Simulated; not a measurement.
Step 1 of the relaxation of Zn on the Ga site in zinc-blende GaAs, charge +1: positions (Å) and forces (eV/Å). All values below come from PBE, PAW (plane waves to 420 eV). 2×2×2 shifted k-points, no spin polarisation. Zn on Ga is a shallow acceptor, so at charge +1 the cell has two holes in the host's valence band, not an emptied deep level of the defect. The relaxation began from the geometry relaxed at the charge before, with small random moves. Other starts of this defect can end lower.

```
64
Lattice="11.4913 0.0000 0.0000 0.0000 0.0000 -11.4913 0.0000 11.4913 0.0000" Properties=species:S:1:pos:R:3:forces:R:3 pbc="T T T"
Zn    -0.0007     0.0071    -0.0359   -0.0063   -0.1961    0.1476
Ga    -0.0289     2.8594    -2.8661    0.0495    0.0192    0.0243
Ga     2.8648     2.8622     0.0264   -0.0720   -0.0116   -0.0227
Ga     2.8589    -0.0204    -2.8645    0.0110   -0.0527    0.0556
As     1.4299     4.2957    -1.4358    0.0136    0.0245    0.0142
As     1.4369     1.4333    -4.2972   -0.1044   -0.0298   -0.0290
As     4.2977     1.4396    -1.4331    0.0065   -0.0803    0.0020
As     4.3046     4.3099    -4.3118    0.0089    0.0012    0.0429
Ga    -0.0058     5.7458    -0.0049    0.0412    0.0020    0.0331
Ga     0.0217     8.6337    -2.8649   -0.1077   -0.1828   -0.1110
Ga     2.8599     8.6242    -0.0237   -0.0215    0.0346   -0.0323
Ga     2.8684     5.7467    -2.8675   -0.0203   -0.0468   -0.0225
As     1.3972    10.0453    -1.4369    0.2627    0.1594    0.1207
As     1.4350     7.1755    -4.3164   -0.0507   -0.0004    0.0450
As     4.3107     7.1738    -1.4359   -0.0316    0.0518   -0.0136
As     4.3128    10.0521    -4.3157   -0.0703    0.0049    0.0392
Ga    -0.0059     0.0001    -5.7503    0.0621   -0.0207    0.0351
Ga     0.0277     2.8604    -8.6296   -0.0210   -0.0346   -0.0586
Ga     2.8675     2.8672    -5.7373    0.0116    0.0238   -0.0789
Ga     2.8587     0.0288    -8.6255   -0.0237   -0.0408   -0.0931
As     1.4292     4.3134    -7.1792    0.0577   -0.0666    0.0197
As     1.4013     1.4012   -10.0894    0.1450    0.1212    0.1653
As     4.3106     1.4315    -7.1807   -0.0336    0.0936    0.0090
As     4.3061     4.3161   -10.0541    0.0083   -0.0376    0.0150
Ga    -0.0045     5.7409    -5.7469    0.0300    0.0576   -0.0157
Ga    -0.0300     8.6252    -8.6299   -0.0397    0.1164   -0.0776
Ga     2.8649     8.6176    -5.7475    0.0291    0.0305   -0.0350
Ga     2.8647     5.7435    -8.6231    0.0145    0.0781    0.0281
As     1.4332    10.0532    -7.1945   -0.0486    0.0093    0.0365
As     1.4318     7.1957   -10.0541   -0.0455   -0.0804   -0.0261
As     4.3104     7.1839    -7.1811   -0.0657   -0.0007   -0.0547
As     4.2953    10.0535   -10.0598   -0.0338    0.0328    0.0301
Ga     5.7433    -0.0039     0.0035   -0.0179    0.0364   -0.0406
Ga     5.7436     2.8714    -2.8724   -0.0217   -0.0020   -0.0183
Ga     8.6262     2.8661    -0.0212   -0.0436    0.0204    0.0512
Ga     8.6256     0.0196    -2.8622    0.0753    0.1053    0.1076
As     7.1731     4.3085    -1.4348    0.0306    0.0236   -0.0240
As     7.1771     1.4381    -4.3162   -0.0123   -0.0278    0.0713
As    10.0788     1.4334    -1.3903   -0.2384   -0.0443   -0.3666
As    10.0532     4.3169    -4.3111   -0.0359   -0.0798    0.0083
Ga     5.7396     5.7459    -0.0054    0.0630    0.0116    0.0484
Ga     5.7411     8.6218    -2.8705    0.0739   -0.0058   -0.0023
Ga     8.6281     8.6315     0.0290   -0.0650   -0.0437   -0.0933
Ga     8.6202     5.7452    -2.8738   -0.0025    0.0306    0.0659
As     7.1859    10.0558    -1.4297   -0.0157   -0.0246   -0.0299
As     7.1864     7.1815    -4.3100   -0.0950   -0.0060    0.0324
As    10.0502     7.1913    -1.4311   -0.0019    0.0055   -0.0381
As    10.0530    10.0562    -4.2950    0.0024    0.0155   -0.0520
Ga     5.7391     0.0041    -5.7450    0.0440   -0.0165   -0.0157
Ga     5.7466     2.8710    -8.6280   -0.0071   -0.0002    0.0189
Ga     8.6187     2.8691    -5.7428    0.0242    0.0494   -0.0648
Ga     8.6240    -0.0255    -8.6252   -0.0381    0.1565    0.0316
As     7.1798     4.3099    -7.1873   -0.0161   -0.0492    0.0550
As     7.1837     1.4343   -10.0582    0.0260   -0.0124    0.0262
As    10.0568     1.4367    -7.1858   -0.0482   -0.0097   -0.0421
As    10.0534     4.2951   -10.0575    0.0042    0.0570    0.0452
Ga     5.7415     5.7486    -5.7508    0.0531   -0.0104    0.0181
Ga     5.7433     8.6246    -8.6273   -0.0062    0.0148    0.0311
Ga     8.6161     8.6240    -5.7399    0.0525    0.0116   -0.0526
Ga     8.6144     5.7423    -8.6240    0.0716   -0.0146   -0.0189
As     7.1755    10.0606    -7.1781   -0.0370   -0.0675    0.0311
As     7.1781     7.1801   -10.0494   -0.0501   -0.0387   -0.0569
As    10.0499     7.1745    -7.1806   -0.0488    0.0270    0.0353
As    10.0336    10.0828   -10.0738    0.3257   -0.0913    0.0462
```

The cell's energy here lies 0.037 eV above the relaxed end, reached after 3 steps.
